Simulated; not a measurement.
Input and output of a self-consistent single point for YAl₂ (R3m, 6 atoms in the cell) (unnamed code).

Method: PBEsol, default PAW files made with PBE (plane waves; the unnamed code).

```
YAl2
1.0
    0.00000     3.91266     3.91266
    3.91266     0.00000     3.91266
    3.91266     3.91266     0.00000
Y Al
2 4
Direct
  0.75369   0.75369   0.75369
  0.50000   0.50000   0.50000
  0.12500   0.62500   0.12500
  0.12500   0.12500   0.12500
  0.62500   0.12500   0.12500
  0.12500   0.12500   0.62500
```

Reference input (self-consistent single point, DFT, PBEsol, plane waves, default PAW files made with PBE): basis.ecutwfc = 420 eV; kpoints.mp_grid.grid = 7 7 7; hamiltonian.xc = pbesol; hamiltonian.pseudopotentials = {kind: paw} (the program's default PAW files); scf.occupations.method = fermi_dirac; scf.occupations.width = 0.1 eV. This run's input differs from it in these lines:

Unnamed-code input:
```diff
@@ -15,3 +15,3 @@
 kpoints:
-  mp_grid: { grid: [7, 7, 7] }
+  mp_grid: { grid: [14, 14, 14] }
 hamiltonian:
@@ -20,3 +20,3 @@
 scf:
-  occupations: { method: fermi_dirac, width: 0.1 }
+  occupations: { method: tetrahedron }
 output:
```

Output (repeated stretches shortened):

```
SCF iter   1: F=—  HF=-9691.629022 eV  |F-HF|=—  |Δ(HF+E_count)|=         —  Δρ=2.41e-3  dr2=8.13e-3  ethr=1.77e-3  ⟨swp⟩=6.4  Hψ=34354  notcnv=0
all-band conjugate gradients solve this SCF's bands
preconditioner: auto → Kerker (q_TF=auto, 2.212 Å⁻¹)
SCF iter   2: F=—  HF=-9691.628537 eV  |F-HF|=—  |Δ(HF+E_count)|=   4.86e-4  Δρ=1.40e-3  dr2=2.48e-3  ethr=2.39e-5  ⟨swp⟩=1.6  Hψ=9466  notcnv=0  defer=224
SCF iter   3: F=—  HF=-9691.628300 eV  |F-HF|=—  |Δ(HF+E_count)|=   2.37e-4  Δρ=1.97e-4  dr2=6.48e-5  ethr=7.30e-6  ⟨swp⟩=2.4  Hψ=9032  notcnv=0  defer=378
SCF iter   4: F=—  HF=-9691.628317 eV  |F-HF|=—  |Δ(HF+E_count)|=   1.71e-5  Δρ=3.76e-5  dr2=7.76e-7  ethr=1.91e-7  ⟨swp⟩=2.1  Hψ=9289  notcnv=0  defer=390
SCF iter   5: F=-9691.628317 eV  HF=-9691.628317 eV  |F-HF|=5.03e-9  |Δ(HF+E_count)|=   4.76e-8  Δρ=4.37e-6  dr2=2.31e-8  ethr=2.94e-10  ⟨swp⟩=6.0  Hψ=25942  notcnv=0
the band table was not solved further: it holds the bands as the self-consistency loop left them (on a frozen-density pass, as that pass's own solve left …
SCF 1 converged in 5 iterations: F = -9691.628317 eV  dr2 = 2.31e-8
Stability not checked (fill_not_monotonic)
Free energy (F): -9691.628317 eV
Internal energy: -9691.628317 eV  (E = F + TS)
E sigma→0 (E₀):  -9691.628317 eV
Entropy (-TS):   -0.000000 eV (-0.000 meV/atom)
Fermi energy:    9.314130 eV
--- Forces (eV/Å), atoms counted from 1 ---
  atom   1  Y     -0.17808519    -0.17808519    -0.17808519
  atom   2  Y      0.05791185     0.05791185     0.05791185
  atom   3  Al     0.03002824     0.04223459     0.03002824
  atom   4  Al     0.01788740     0.01788740     0.01788740
  atom   5  Al     0.04223459     0.03002824     0.03002824
  atom   6  Al     0.03002824     0.03002824     0.04223459
--- Stress (GPa, compression-positive) ---
       -0.531386      -0.052866      -0.052866
       -0.052866      -0.531386      -0.052866
       -0.052866      -0.052866      -0.531386
  P = ⅓ Tr σ = -0.5314 GPa (-5.314 kbar)
  The stress holds the Pulay correction. Without it, at fixed plane waves, as pw.x and ABINIT print it: P = -0.5667 GPa
```

The run converged in 5 iterations. Against the reference run the free energy goes up by 10.2 meV/atom, mostly because the reference's free energy holds an entropy term of the smearing (-18.6 meV/atom) that tetrahedra don't have. The energies extrapolated to zero smearing lie much closer: -9691.6336 eV in the reference and -9691.6283 eV here. The pressure hardly changes (-0.54 to -0.53 GPa) and the largest force goes from 0.299 to 0.308 eV/Å. In a metal, forces and stress under the tetrahedron method need not agree exactly with its energy, so this small change in force is no clean measure of the mesh's convergence.

The starting cell comes from a database of computed structures (which also holds hypothetical and non-ambient phases and stackings), without a prior relaxation at this level. Its lattice was rescaled by up to half a per cent. One atom was moved a little off its site on purpose. The unnamed code's pressure includes its estimate of the finite-basis (Pulay) stress.

Cost on one core of a shared machine: roughly 40 s.
